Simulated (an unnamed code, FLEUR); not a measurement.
A FLEUR input for a self-consistent single point of LuCuSe₂ (P3m1, 4 atoms in the cell) (DFT, PBEsol, all-electron FLAPW (FLEUR), scalar-relativistic valence):

Input of the input generator:

```
LuCuSe2
&input film=f /
4.0104084575 -0.0000001062 0.0000000000
-2.0052041368 3.4731156569 0.0000000000
0.0000000000 0.0000000000 6.3495840000
1.8897261246
1.0 1.0 1.0

4
71 0.0000000833 -0.0000000833 0.7985100000
29 0.6666667500 0.3333332500 0.1885100000
34 0.3333334167 0.6666665833 0.0649000000
34 0.6666667500 0.3333332500 0.5672800000

&comp jspins=1 /
&exco xctyp='PBEs' /
&kpt div1=6 div2=6 div3=4 gamma=t /
&end /
```

```xml
<?xml version="1.0" encoding="UTF-8" standalone="no"?>
<fleurInput fleurInputVersion="0.39">
   <comment>
      LuCuSe2                                                                                             
   </comment>
   <calculationSetup>
      <cutoffs Kmax="3.8" Gmax="13.3" GmaxXC="13.3" numbands="0"/>
      <scfLoop itmax="60" minDistance="0.00001" maxIterBroyd="40" imix="Anderson" alpha="0.05" precondParam="0.0" spinf="2.0"/>
      <coreElectrons ctail="T" frcor="F" kcrel="0" coretail_lmax="0"/>
      <xcFunctional name="PBEs" relativisticCorrections="F"/>
      <magnetism jspins="1"/>
      <soc l_soc="F" theta="0.0" phi="0.0" spav="F"/>
      <expertModes spex="0" secvar="F"/>
      <geometryOptimization l_f="T" forcealpha="1.0" forcemix="BFGS" epsdisp="0.00001" epsforce="0.00001"/>
      <ldaU l_linMix="F" mixParam="0.05" spinf="1.0"/>
   </calculationSetup>
   <cell>
      <bzIntegration valenceElectrons="68.0" mode="hist" fermiSmearingEnergy="0.0001">
         <kPointListSelection listName="default-1"/>
         <!-- k-points included here -->
         <xi:include xmlns:xi="http://www.w3.org/2001/XInclude" href="kpts.xml"> </xi:include>
      </bzIntegration>
      <!-- symmetry operations included here -->
      <xi:include xmlns:xi="http://www.w3.org/2001/XInclude" href="sym.xml"> </xi:include>
      <bulkLattice scale="1.0">
         <bravaisMatrix>
            <row-1>    7.5785736324545381    -0.0000002006889144     0.0000000000000000</row-1>
            <row-2>   -3.7892866424669522     6.5632373906012198     0.0000000000000000</row-2>
            <row-3>    0.0000000000000000     0.0000000000000000    11.9989747651421652</row-3>
         </bravaisMatrix>
      </bulkLattice>
   </cell>
   <atomSpecies>
      <species name="Lutetium (Lu)" element="Lu" atomicNumber="71">
         <mtSphere radius="2.68" gridPoints="925" logIncrement="0.014"/>
         <atomicCutoffs lmax="10" lnonsphr="8"/>
         <electronConfig flipSpins="F">
            <coreConfig>(1s1/2) (2s1/2) (2p1/2) (2p3/2) (3s1/2) (3p1/2) (3p3/2) (4s1/2) (3d3/2) (3d5/2) (4p1/2) (4p3/2) (4d3/2) (4d5/2)</coreConfig>
            <valenceConfig>(5s1/2) (5p1/2) (5p3/2) (6s1/2) (4f5/2) (4f7/2) (5d3/2) (5d5/2)</valenceConfig>
            <stateOccupation state="(5d3/2)" spinUp="0.2" spinDown="0.2"/>
            <stateOccupation state="(5d5/2)" spinUp="0.3" spinDown="0.3"/>
         </electronConfig>
         <energyParameters s="6" p="6" d="5" f="4"/>
         <lo type="SCLO" l="0" n="5" eDeriv="0"/>
         <lo type="SCLO" l="1" n="5" eDeriv="0"/>
      </species>
      <species name="Copper (Cu)" element="Cu" atomicNumber="29">
         <mtSphere radius="2.16" gridPoints="747" logIncrement="0.016"/>
         <atomicCutoffs lmax="8" lnonsphr="6"/>
         <electronConfig flipSpins="F">
            <coreConfig>(1s1/2) (2s1/2) (2p1/2) (2p3/2) (3s1/2) (3p1/2) (3p3/2)</coreConfig>
            <valenceConfig>(4s1/2) (3d3/2) (3d5/2)</valenceConfig>
            <stateOccupation state="(4s1/2)" spinUp="0.5" spinDown="0.5"/>
         </electronConfig>
         <energyParameters s="4" p="4" d="3" f="4"/>
         <lo type="HELO" l="2" n="4" eDeriv="0"/>
      </species>
      <species name="Selenium (Se)" element="Se" atomicNumber="34">
         <mtSphere radius="2.16" gridPoints="747" logIncrement="0.017"/>
         <atomicCutoffs lmax="8" lnonsphr="6"/>
         <electronConfig flipSpins="F">
            <coreConfig>(1s1/2) (2s1/2) (2p1/2) (2p3/2) (3s1/2) (3p1/2) (3p3/2)</coreConfig>
            <valenceConfig>(4s1/2) (3d3/2) (3d5/2) (4p1/2) (4p3/2)</valenceConfig>
            <stateOccupation state="(4p1/2)" spinUp="0.6666666666667" spinDown="0.6666666666667"/>
            <stateOccupation state="(4p3/2)" spinUp="1.3333333333333" spinDown="1.3333333333333"/>
         </electronConfig>
         <energyParameters s="4" p="4" d="3" f="4"/>
         <lo type="HELO" l="2" n="4" eDeriv="0"/>
      </species>
   </atomSpecies>
   <atomGroups>
      <atomGroup species="Lutetium (Lu)">
         <relPos label="                   1">.0000000000 .0000000000 -.2014900000</relPos>
         <force calculate="T" relaxXYZ="TTT"/>
      </atomGroup>
      <atomGroup species="Copper (Cu)">
         <relPos label="                   2">-1.000/3.000 1.000/3.000 .1885100000</relPos>
         <force calculate="T" relaxXYZ="TTT"/>
      </atomGroup>
      <atomGroup species="Selenium (Se)">
         <relPos label="                   3">1.000/3.000 -1.000/3.000 .0649000000</relPos>
         <force calculate="T" relaxXYZ="TTT"/>
      </atomGroup>
      <atomGroup species="Selenium (Se)">
         <relPos label="                   4">-1.000/3.000 1.000/3.000 -.4327200000</relPos>
         <force calculate="T" relaxXYZ="TTT"/>
      </atomGroup>
   </atomGroups>
   <output dos="F" band="F" slice="F">
      <checks vchk="F" cdinf="F"/>
      <bandDOS minEnergy="-.5*Htr" maxEnergy="0.5*Htr" sigma="0.015" storeEVData="T"/>
      <vacuumDOS vacdos="F" integ="F" star="F" nstars="0" locx1="0.0" locy1="0.0" locx2="0.0" locy2="0.0" nstm="0" tworkf="0.0"/>
      <unfoldingBand unfoldBand="F" supercellX="1" supercellY="1" supercellZ="1"/>
      <plotting iplot="0" polar="F">
         <plot TwoD="T" vec1="  1.0  0.0  0.0" vec2="  0.0  1.0  0.0" vec3="  0.0  0.0  1.0" zero="  0.0  0.0  0.0" file="plot"/>
      </plotting>
      <chargeDensitySlicing numkpt="0" minEigenval="0.0" maxEigenval="0.0" nnne="0" pallst="F"/>
      <specialOutput eonly="F"/>
      <magneticCircularDichroism mcd="F" energyLo="-10.0" energyUp="0.0"/>
   </output>
  <!-- We include the file relax.xml here to enable relaxations (see documentation) -->
  <xi:include xmlns:xi="http://www.w3.org/2001/XInclude" href="relax.xml"> <xi:fallback/> </xi:include>
</fleurInput>
```

**Question.** Write the same calculation as an input for the unnamed code.

**Answer.** This is the input that was run; spellings and numerical settings could be chosen otherwise.

Unnamed-code input:
```yaml
crystal:
  lattice:
    - [4.010408, 0.000000, 0.000000]
    - [-2.005204, 3.473116, 0.000000]
    - [0.000000, 0.000000, 6.349584]
  atoms:
    - { symbol: Lu, position: [0.000000, 0.000000, 0.798510] }
    - { symbol: Cu, position: [0.666667, 0.333333, 0.188510] }
    - { symbol: Se, position: [0.333333, 0.666667, 0.064900] }
    - { symbol: Se, position: [0.666667, 0.333333, 0.567280] }
kpoints:
  mp_grid: { grid: [6, 6, 4] }
hamiltonian:
  xc: pbesol
  pseudopotentials: { paw: { folder: ./paw }, kind: paw }
scf:
  occupations: { method: fixed }
output:
  forces: true
  eigenvalues: true
  stress: true
```

Basis, cutoffs, solver keys and any potentials are the target program's own. This input uses DFT, PBEsol, plane waves, PAW files made with PBE.

The starting cell comes from a database of computed structures (which also holds hypothetical and non-ambient phases and stackings), without a prior relaxation at this level. Its lattice was rescaled by a random factor within 2.5 % of one. For this run, on top of that: lattice scaled by 0.98.
